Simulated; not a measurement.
## F on the 1x1 (101) surface of tetragonal ZrO2 (a metastable polymorph) (cut with top plane O), one in a 2x1 cell, started at the site 'bridge O-O (span 4.1 Å)'

Computed with PBE (plane waves to 420 eV, PAW).

Set-up: 37 atoms, 7.6 Å thick at the start under the adsorbate (thin: gaps and levels are the slab's own); mesh 3x3x1; 0.01 eV smearing; dipole correction on; 16 atoms held, the rest relaxed; no symmetry held; spin-polarised, ending with about 1.0 μB a cell; orders that need a larger cell were not tried, no spin-orbit, no U, no dispersion correction. At the end it is bonded to Zr. In PBE it is, or lies within 0.03 eV of, the lowest of the starts that converged.

- adsorption energy against ½ F2(g): -1.85 eV
- change of the step from the bottom to the top vacuum level, against the clean slab: 0.73 eV
- energy released by relaxation: 1.34 eV
- height of the binding atom over the mean of the host atoms within 0.3 Å of the top one: 2.487 bohr
- magnetic moment of the cell: 1.00 μB
- nearest host atoms of the binding atom: Zr at 1.93 Å, O at 2.75 Å, O at 2.83 Å
- largest move of a host atom: 0.65 Å
- note: in the relaxation the adsorbate left its starting site by 0.9 Å
- cost: about 40 core-minutes (a rough figure)

A negative adsorption energy means that the adsorbate is more stable on the surface than in its reference.
